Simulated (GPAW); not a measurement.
A relaxation of the atoms of BaF2 (fluorite structure with Ba displaced, which lowers the symmetry to I4mm; 3 atoms in the cell) with GPAW.

Computed with PBE, real-space grid, GPAW PAW datasets PBE (gpaw-data 1.0.1) run with GPAW.

The change in words: one atom moved by 0.15 angstrom; optimizer: default → LBFGS; fmax: default → 0.01 eV/Å. Reference geometry:
```xyz
3
Lattice="0.0000 3.0907 3.0907 3.0907 0.0000 3.0907 3.0907 3.0907 0.0000" Properties=species:S:1:pos:R:3 pbc="T T T"
Ba     0.0000     0.0000     0.0000
F      1.5454     1.5454     1.5454
F      4.6361     4.6361     4.6361
```

Reference input (self-consistent single point, DFT PBE, real-space grid, GPAW PAW datasets PBE (gpaw-data 1.0.1)): mode = fd; h = 0.18 Å; xc = PBE; kpts = 3 3 3; mesh shift (steps) = 0 0 0; occupations.name = fermi-dirac; occupations.width = 0.01 eV; nbands = -6; convergence.density = 1e-05 e/electron; convergence.energy = 1e-05 eV/electron; convergence.bands = -4; symmetry.symmorphic = false. This run's input differs from it in these lines:

```diff
@@ -1,2 +1,3 @@
 from ase import Atoms
+from ase.optimize import LBFGS
 from gpaw import GPAW, FermiDirac
@@ -7,3 +8,3 @@
                     [3.090700, 3.090700, 0.000000]],
-              scaled_positions=[[0.000000, 0.000000, 0.000000],
+              scaled_positions=[[0.024266, 0.024266, -0.024266],
                                 [0.250000, 0.250000, 0.250000],
@@ -24,2 +25,8 @@
 
+opt = LBFGS(atoms, logfile='-')
+converged = opt.run(fmax=0.01, steps=40)
+print('Relaxation converged:', converged)
+print('Cell:', atoms.cell.cellpar().round(4))
+print(atoms.get_scaled_positions().round(5))
+
 energy = atoms.get_potential_energy()
```

Log, with long lists cut:

```
     iter     time        total  log10-change:
                         energy   eigst   dens
iter:   1 --:--:--   -18.747040   +2.02
iter:   2 --:--:--   -18.494696   +0.81  -1.13
iter:   3 --:--:--   -17.757323   +0.40  -1.18
iter:   4 --:--:--   -17.854619   +0.21  -1.41
iter:   5 --:--:--   -17.822913   -0.29  -1.51
iter:   6 --:--:--   -17.787481   -0.84  -1.93
iter:   7 --:--:--   -17.885972   -1.15  -2.17
iter:   8 --:--:--   -17.787197   -0.64  -1.78
iter:   9 --:--:--   -17.771384   -1.63  -2.22
iter:  10 --:--:--   -17.771368   -1.91  -3.22
iter:  11 --:--:--   -17.771356c  -1.88  -3.26
   [... lines left out ...]
iter:  17 --:--:--   -17.771366c  -3.27  -4.49
iter:  18 --:--:--   -17.771366c  -3.57  -4.65
iter:  19 --:--:--   -17.771366c  -3.90  -4.65
iter:  20 --:--:--   -17.771366c  -4.26  -4.83
iter:  21 --:--:--   -17.771366c  -4.61  -5.18c
iter:  22 --:--:--   -17.771366c  -4.90  -5.23c
iter:  23 --:--:--   -17.771366c  -5.40  -5.09c
iter:  24 --:--:--   -17.771366c  -5.73  -5.92c
iter:  25 --:--:--   -17.771366c  -6.05  -5.94c
iter:  26 --:--:--   -17.771366c  -6.37  -5.62c
iter:  27 --:--:--   -17.771366c  -6.67  -6.34c
iter:  28 --:--:--   -17.771366c  -7.10  -6.09c
iter:  29 --:--:--   -17.771366c  -7.45c -6.53c
Converged after 29 iterations.

Dipole moment: (-2.568221, -2.568221, -8.202538) |e|*Ang

Energy contributions relative to reference atoms: (reference = -226706.004082)

Kinetic:        +25.204551
Potential:      -25.052704
External:        +0.000000
XC:             -19.056494
Entropy (-ST):   -0.000000
Local:           +1.133280
SIC:             +0.000000
--------------------------
Free energy:    -17.771366
Extrapolated:   -17.771366

Showing only first 2 kpts
 Kpt  Band  Eigenvalues  Occupancy
  0    10      1.81087    2.00000
  0    11      1.81534    2.00000
  0    12      8.73084    0.00000
  0    13     11.15764    0.00000

  1    10      1.63598    2.00000
  1    11      1.82647    2.00000
  1    12      9.68879    0.00000
  1    13     11.50961    0.00000

Fermi level: 3.82099

Gap: 6.897 eV
Transition (v -> c):
   [... lines left out ...]
Direct gap: 6.915 eV
Atomic positions and initial magnetic moments
Free energy:    -17.778757
Fermi level: 3.82099
Gap: 6.898 eV
Direct gap: 6.915 eV
Atomic positions and initial magnetic moments
Free energy:    -17.790959
Fermi level: 3.82099
Gap: 6.894 eV
   [... lines left out ...]
Transition at: (s=0, k=0, n=11, [0.00, 0.00, 0.00])

Forces in eV/Ang:
  0 Ba    0.00000    0.00000   -0.00984
  1 F     0.00000    0.00000    0.00250
  2 F     0.00000    0.00000    0.00250

LBFGS:   12 --:--:--      -17.811426        0.009839
Relaxation converged: True
Cell: [ 4.3709  4.3709  4.3709 60.     60.     60.    ]
[[0.00639 0.00639 0.99361]
 [0.25515 0.25515 0.24485]
 [0.75515 0.75515 0.74485]]
Energy (eV): -17.811426
```

The run converged. 

Summary of the result:
- Free energy E − TS (from the program's reference atoms): -17.8114 eV
- Top of the valence band (on the code's own zero): 1.85 eV
- Gap on the k-point mesh: 6.90 eV
- Largest force (vector length): 0.010 eV/Å
- Relaxation steps: 12

The starting cell has typed, rounded lattice constants, without a prior relaxation at this level. Its lattice was rescaled by up to half a per cent. For this run, on top of that: one atom moved by 0.15 angstrom. With the cell held fixed, Ba moves back almost to its fluorite site relative to the F atoms. The small offset that is left and the shift of the whole crystal along z reflect the real-space grid, on which the energy depends slightly on where the atoms sit, and the force threshold. They are no sign of a polar distortion in BaF2.

Cost on one core of a shared machine: roughly 2 min.
